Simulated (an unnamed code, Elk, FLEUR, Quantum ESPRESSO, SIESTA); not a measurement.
One structure in several programs: PtS2 (P-3m1, 3 atoms in the cell)

Self-consistent single point.

```
CELL_PARAMETERS angstrom
      1.79106    -3.10221     0.00000
      1.79106     3.10221     0.00000
      0.00000     0.00000     5.09998
ATOMIC_POSITIONS crystal
  Pt 0.00000 0.00000 0.00000
  S  0.33333 0.66667 0.23000
  S  0.66667 0.33333 0.77000
```

Shared settings, as the unnamed code writes them: kpoints.mp_grid.grid = 6 6 4; magnetization.spin_orbit = true; scf.occupations.method = fermi_dirac; scf.occupations.width = 0.0015 Ry. Potentials and cutoffs stand in the table.

```tsv
code	model	pressure (GPa)	largest force (eV/Å)	gap on the mesh (eV)	cutoff
Elk	PBE, spin-orbit coupling in second variation, all-electron FP-LAPW, Elk's shipped species files, APW+lo basis with extra local orbitals	–	–	0.900	rgkmax 7.5
Quantum ESPRESSO	PBE, spin-orbit coupling, PseudoDojo fully relativistic norm-conserving (PBE) pseudopotentials	4.98	0.573	0.935	85 Ry
unnamed code	PBE with spin-orbit coupling, default PAW files	4.96	0.570	0.938	default
FLEUR	PBE, all-electron FLAPW (FLEUR), scalar-relativistic valence with spin-orbit coupling in second variation	–	–	0.920	Kmax 4 1/bohr
SIESTA	GGA PBE with spin-orbit coupling, numerical atomic orbitals DZP, PseudoDojo PBE fully relativistic norm-conserving potentials (rewritten from UPF to PSML)	–	1.086	0.806	grid 300 Ry
```

A dash marks a value that a program does not give, or that is left out as unsure.

Gaps are read on the mesh.

The spread over the programs that give each value: largest force within 0.516 eV/Å; gap on the mesh within 0.132 eV.

SIESTA uses small atom-centred bases, whose incompleteness enters pressures, forces and empty levels differently from a plane-wave cutoff. Elk and FLEUR treat all electrons, but the usual bases taken here (sphere radii, linearisation, local orbitals, empty states) were not tested for convergence, so the values are no reference for the others. In the gap, SIESTA (by 0.131) lies more than 0.12 eV from the median of the plane-wave programs. In the force vectors, SIESTA (by 0.515) lies more than 0.08 eV/Å from the median of the plane-wave programs.

The starting cell has typed, rounded lattice constants, without a prior relaxation at this level. Its lattice was rescaled by a random factor within 2.5 % of one.

Keys are those of the unnamed code.
